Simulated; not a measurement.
Unnamed-code run on Pd (P-3m1, 2 atoms in the cell): self-consistent single point.

Method of the run: LDA (PW92), default PAW files made with PBE (plane waves; the unnamed code).

```
CELL_PARAMETERS angstrom
      2.77532     0.00000     0.00000
     -1.38766     2.40350     0.00000
      0.00000     0.00000     4.61500
ATOMIC_POSITIONS crystal
  Pd 0.66667 0.33333 0.76083
  Pd 0.33333 0.66667 0.25000
```
Moments meant for the start (each program seeds them in its own way; μB, in the order of the atoms Pd Pd): 1.0 1.0.

Reference input (self-consistent single point, DFT, LDA (PW92), plane waves, default PAW files made with PBE): basis.ecutwfc = 420 eV; kpoints.mp_grid.grid = 14 14 7; hamiltonian.xc = lda; hamiltonian.pseudopotentials = {kind: paw} (the program's default PAW files); magnetization.spin_polarized = true; scf.occupations.method = fermi_dirac; scf.occupations.width = 0.1 eV. This run's input differs from it in these lines:

Unnamed-code input:
```diff
@@ -11,3 +11,3 @@
 kpoints:
-  mp_grid: { grid: [14, 14, 7] }
+  mp_grid: { grid: [23, 23, 12] }
 hamiltonian:
@@ -18,3 +18,3 @@
 scf:
-  occupations: { method: fermi_dirac, width: 0.1 }
+  occupations: { method: fermi_dirac, width: 0.05 }
 output:
```

Output (repeated stretches shortened):

```
SCF iter   1: F=—  HF=-13691.480033 eV  |F-HF|=—  |Δ(HF+E_count)|=         —  Δρ=1.10e-1 (↑1.10e-1 ↓6.64e-2)  dr2=9.28e0  dr2_m=2.43e-1  M=1.181 μB ∫|m|=1.211 μB  β_m=0.30  ethr=3.10e-3  ⟨swp⟩=5.2  Hψ=121483  notcnv=0
all-band conjugate gradients solve this SCF's bands
preconditioner: auto → Kerker (q_TF=auto, 2.800 Å⁻¹)
spin=Collinear: Kerker preconditioning applied to the charge; magnetization (m = ρ↑ − ρ↓) channel mixes plain (no charge-response kernel on spin).
   [... lines left out ...]
SCF iter  13: F=—  HF=-13688.985363 eV  |F-HF|=—  |Δ(HF+E_count)|=   1.68e-7  Δρ=3.73e-6 (↑3.73e-6 ↓3.68e-6)  dr2=7.92e-11  dr2_m=3.85e-9  M=0.369 μB ∫|m|=0.382 μB  β_m=1.00  ethr=2.92e-12  ⟨swp⟩=4.0  Hψ=85697  notcnv=0
SCF iter  14: F=-13688.985363 eV  HF=-13688.985363 eV  |F-HF|=1.27e-11  |Δ(HF+E_count)|=   1.56e-8  Δρ=6.46e-7 (↑5.05e-7 ↓6.46e-7)  dr2=2.00e-11  dr2_m=8.89e-11  M=0.368 μB ∫|m|=0.381 μB  ethr=1.00e-12  ⟨swp⟩=3.0  Hψ=72336  notcnv=0
SCF 1 converged in 14 iterations: F = -13688.985363 eV  dr2 = 2.00e-11
Magnetization: 0.3678 μB (18.1839 up, 17.8161 down)
Absolute magnetization: 0.3806 μB (∫|ρ↑−ρ↓|, with the PAW one-centre terms)
Spin contamination: 0.0004 ħ² per cell (⟨S²⟩ above its minimum at these occupations)
Per-site moments (μB) at R_I (Å): [(0.18607048293579145, 1.1419459781113268), (0.18607048293579137, 1.1419459781113268)]
Free energy (F): -13688.985363 eV
Internal energy: -13688.942912 eV  (E = F + TS)
E sigma→0 (E₀):  -13688.964137 eV
Entropy (-TS):   -0.042451 eV (-21.225 meV/atom)
Fermi energy:    18.362236 eV
--- Forces (eV/Å), atoms counted from 1 ---
  atom   1  Pd    -0.00000000     0.00000000    -0.34825695
  atom   2  Pd     0.00000000    -0.00000000     0.34825695
--- Stress (GPa, compression-positive) ---
      -14.460960       0.000000       0.000000
        0.000000     -14.460960      -0.000000
        0.000000      -0.000000     -13.284546
  P = ⅓ Tr σ = -14.0688 GPa (-140.688 kbar)
  The stress holds the Pulay correction. Without it, at fixed plane waves, as pw.x and ABINIT print it: P = -14.0964 GPa
```

The run converged in 14 iterations. Against the reference run the free energy goes up by 28.8 meV/atom (the narrower smearing makes its term −TS smaller in size), the pressure goes from -13.83 to -14.07 GPa, the largest force hardly changes (0.342 to 0.348 eV/Å) and the size of the net moment goes from 0.00 to 0.18 μB/atom.

The cell is a slightly distorted hcp stacking of Pd, whose stable phase is fcc. It comes from a database of computed structures, without a prior relaxation at this level. Its lattice was rescaled by up to half a per cent. One atom was moved a little off its site on purpose. The moments shrank to a small part of their start, leaving a weak itinerant ferromagnet in this stretched cell, which the reference run with its wider smearing and coarser mesh doesn't show. Fcc Pd at ambient conditions is not magnetically ordered. With a pressure of about -14 GPa the cell is away from its equilibrium volume at this level. The unnamed code's pressure includes its estimate of the finite-basis (Pulay) stress.

Cost on one core of a shared machine: roughly 40 s.
